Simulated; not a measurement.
# NaF: response to strain

The reference is NaF in the rock salt structure (space group Fm-3m, No. 225).

```
NaF
1.0
    0.00000     2.31454     2.31454
    2.31454     0.00000     2.31454
    2.31454     2.31454     0.00000
Na F
1 1
Cartesian
  0.00000   0.00000   0.00000
  2.31454   2.31454   2.31454
```

Cartesian axes are those of the cell as printed.

Strains are applied to the cell and any free atomic positions relax; under biaxial strain the out-of-plane vector relaxes too.

The values are results of Kohn–Sham DFT with the PBEsol functional, run with PAW and 420 eV plane waves, spin-orbit coupling left out, not measurements.

```json
[
 {"biaxial strain, plane normal [001], relaxed out of plane (%)": "-3", "out-of-plane strain (%)": "1.41"},
 {"biaxial strain, plane normal [001], relaxed out of plane (%)": "-2.5", "out-of-plane strain (%)": "1.16"},
 {"biaxial strain, plane normal [001], relaxed out of plane (%)": "-2", "out-of-plane strain (%)": "0.92"},
 {"biaxial strain, plane normal [001], relaxed out of plane (%)": "-1.5", "out-of-plane strain (%)": "0.68"},
 {"biaxial strain, plane normal [001], relaxed out of plane (%)": "-1", "out-of-plane strain (%)": "0.45"},
 {"biaxial strain, plane normal [001], relaxed out of plane (%)": "-0.5", "out-of-plane strain (%)": "?"},
 {"biaxial strain, plane normal [001], relaxed out of plane (%)": "0", "out-of-plane strain (%)": "0.00"}
]
```

**Question.** Fit ε⊥ = −νε + γε² (strains in %) to the rows shown and predict the withheld row.

**Answer.** Least squares on the printed values gives ν = 0.44 (the biaxial Poisson response) and γ = 0.010 (largest residual 0.00 %); this predicts 0.22 %, and the run gives 0.22 %, in agreement.

Stability against distortions was not tested.
